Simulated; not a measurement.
Step 3 of a relaxation of a melt-quenched model of hydrogenated amorphous carbon (C₆₀H₁₆). It is a model cell: composition and starting density were chosen by hand, and all elements were melted together.

```
CELL_PARAMETERS angstrom
      8.32860     0.00000     0.00000
      0.00000     8.32860     0.00000
      0.00000     0.00000     8.32860
ATOMIC_POSITIONS crystal
  C  0.95231 0.03185 0.24133
  C  0.92132 0.71754 0.15093
  C  0.07914 0.96163 0.15397
  C  0.28476 0.45654 0.94147
  C  0.06449 0.80036 0.11805
  C  0.82215 0.94366 0.30051
  C  0.26904 0.64247 0.32828
  C  0.73427 0.98077 0.45608
  C  0.63144 0.36583 0.57765
  C  0.13783 0.47506 0.52417
  C  0.71564 0.02737 0.91832
  C  0.11159 0.77231 0.83904
  C  0.78577 0.18668 0.95293
  C  0.41255 0.99668 0.85842
  C  0.86747 0.26224 0.08404
  C  0.15763 0.19273 0.59910
  C  0.72259 0.99122 0.74050
  C  0.53126 0.40836 0.44474
  C  0.48021 0.29400 0.09649
  C  0.98389 0.96937 0.65225
  C  0.01459 0.47689 0.28076
  C  0.22971 0.23858 0.73740
  C  0.27750 0.11512 0.85325
  C  0.77146 0.45894 0.90606
  C  0.18298 0.52673 0.67494
  C  0.81894 0.88394 0.87358
  C  0.85990 0.43326 0.04982
  C  0.12910 0.55692 0.37515
  C  0.22563 0.06000 0.13089
  C  0.78902 0.79632 0.22128
  C  0.98675 0.88321 0.80201
  C  0.35145 0.02821 0.38835
  C  0.70313 0.59227 0.82980
  C  0.53093 0.62392 0.22528
  C  0.15867 0.72112 0.99184
  C  0.20790 0.95308 0.44872
  C  0.33719 0.31898 0.03125
  C  0.93844 0.20628 0.23006
  C  0.72550 0.30662 0.84982
  C  0.51144 0.12029 0.13556
  C  0.61972 0.85273 0.69812
  C  0.59792 0.51648 0.34161
  C  0.82897 0.01659 0.60976
  C  0.62126 0.75372 0.18595
  C  0.36538 0.06201 0.22969
  C  0.53965 0.03212 0.97387
  C  0.93224 0.54170 0.14959
  C  0.21105 0.69461 0.71569
  C  0.24184 0.16942 0.00729
  C  0.12617 0.02292 0.56578
  C  0.45194 0.87160 0.74656
  C  0.22361 0.41040 0.79082
  C  0.27466 0.60303 0.03130
  C  0.71708 0.75149 0.81482
  C  0.00079 0.31585 0.33514
  C  0.61087 0.28748 0.71841
  C  0.06047 0.31348 0.50776
  C  0.64984 0.82603 0.51855
  C  0.36520 0.73948 0.69227
  C  0.35275 0.62324 0.18835
  H  0.74874 0.42305 0.56663
  H  0.43868 0.64725 0.63418
  H  0.72841 0.53465 0.36105
  H  0.53973 0.80836 0.44944
  H  0.57302 0.38508 0.09331
  H  0.60962 0.54726 0.75064
  H  0.63686 0.07082 0.44729
  H  0.49366 0.23694 0.75013
  H  0.33975 0.67499 0.43174
  H  0.72677 0.72118 0.50143
  H  0.44427 0.05250 0.47502
  H  0.17553 0.84126 0.38961
  H  0.94865 0.32649 0.57863
  H  0.62012 0.10890 0.20777
  H  0.40648 0.36871 0.43173
  H  0.55882 0.85063 0.12235
```

The numbers are results of PBE, scalar-relativistic without spin-orbit coupling (plane waves to 420 eV, PAW), not measurements. Sampling: one k-point at (1/4, 1/4, 1/4); Fermi-Dirac width 0.05 eV; no spin polarisation.

Problem. Give the forces on the atoms.

Solution. 
| atom | Fx | Fy | Fz |
|---|---|---|---|
| C1 | -0.11 | 0.05 | -0.07 |
| C2 | 0.20 | 0.02 | 0.05 |
| C3 | -0.08 | 0.55 | 0.14 |
| C4 | 0.04 | 0.08 | 0.47 |
| C5 | -0.09 | -0.13 | 0.07 |
| C6 | 0.07 | -0.27 | 0.02 |
| C7 | -0.19 | -0.36 | 0.12 |
| C8 | -0.25 | 0.21 | -0.07 |
| C9 | 0.45 | 0.00 | -0.32 |
| C10 | -0.89 | 0.44 | 0.10 |
| C11 | 0.11 | 0.40 | -0.22 |
| C12 | 0.53 | -0.35 | 0.22 |
| C13 | -0.37 | -0.08 | 0.04 |
| C14 | 0.36 | 0.07 | 0.04 |
| C15 | 0.06 | 0.33 | -0.30 |
| C16 | -0.08 | -0.03 | -0.11 |
| C17 | 0.21 | -0.13 | 0.61 |
| C18 | -0.31 | -0.14 | -0.02 |
| C19 | 0.06 | 0.03 | 0.18 |
| C20 | 0.11 | -0.35 | 0.17 |
| C21 | 0.21 | 0.02 | -0.25 |
| C22 | -0.02 | 0.13 | 0.01 |
| C23 | -0.41 | -0.14 | -0.06 |
| C24 | 0.16 | 0.13 | -0.06 |
| C25 | -0.14 | -0.57 | -0.15 |
| C26 | 0.26 | -0.15 | -0.37 |
| C27 | -0.02 | -0.30 | -0.09 |
| C28 | 0.21 | 0.06 | 1.05 |
| C29 | 0.35 | -0.57 | 0.14 |
| C30 | -0.01 | -0.13 | 0.14 |
| C31 | -0.15 | 0.15 | -0.11 |
| C32 | -0.12 | -0.10 | 0.13 |
| C33 | -0.20 | -0.09 | -0.30 |
| C34 | -0.31 | 0.06 | -0.44 |
| C35 | -0.28 | 0.73 | 0.12 |
| C36 | 0.46 | 0.00 | -0.09 |
| C37 | -0.34 | -0.19 | 0.06 |
| C38 | -0.28 | -0.08 | 0.01 |
| C39 | -0.07 | -0.08 | -0.26 |
| C40 | 0.07 | 0.13 | 0.25 |
| C41 | -0.11 | -0.07 | 0.26 |
| C42 | 0.73 | -0.18 | 0.16 |
| C43 | 0.27 | 0.03 | -0.33 |
| C44 | 0.20 | -0.33 | 0.05 |
| C45 | -0.35 | -0.20 | -0.36 |
| C46 | -0.31 | -0.12 | -0.23 |
| C47 | -0.09 | -0.14 | -0.28 |
| C48 | 0.24 | 0.24 | 0.00 |
| C49 | 0.20 | 0.28 | -0.12 |
| C50 | -0.18 | 0.00 | 0.03 |
| C51 | -0.38 | 0.37 | -0.06 |
| C52 | -0.07 | 0.10 | -0.19 |
| C53 | -0.07 | -0.57 | -0.43 |
| C54 | 0.05 | 0.15 | 0.07 |
| C55 | 0.29 | 0.23 | 0.12 |
| C56 | -0.39 | -0.11 | 0.21 |
| C57 | -0.19 | 0.54 | -0.26 |
| C58 | 0.00 | 0.19 | 0.13 |
| C59 | -0.12 | 0.16 | -0.02 |
| C60 | 0.16 | -0.04 | -0.04 |
| H61 | 0.16 | -0.05 | -0.07 |
| H62 | -0.02 | 0.27 | -0.16 |
| H63 | -0.61 | 0.06 | -0.12 |
| H64 | 0.03 | -0.03 | 0.25 |
| H65 | -0.01 | -0.31 | 0.23 |
| H66 | -0.14 | 0.26 | -0.03 |
| H67 | 0.60 | 0.07 | -0.16 |
| H68 | 0.45 | -0.09 | -0.33 |
| H69 | 0.20 | 0.02 | 0.06 |
| H70 | 0.05 | 0.09 | 0.00 |
| H71 | 0.20 | 0.23 | 0.21 |
| H72 | -0.30 | 0.09 | 0.47 |
| H73 | -0.12 | -0.33 | 0.08 |
| H74 | 0.06 | 0.00 | -0.10 |
| H75 | 0.26 | 0.05 | 0.21 |
| H76 | 0.09 | -0.19 | -0.09 |
(forces in eV/Å)
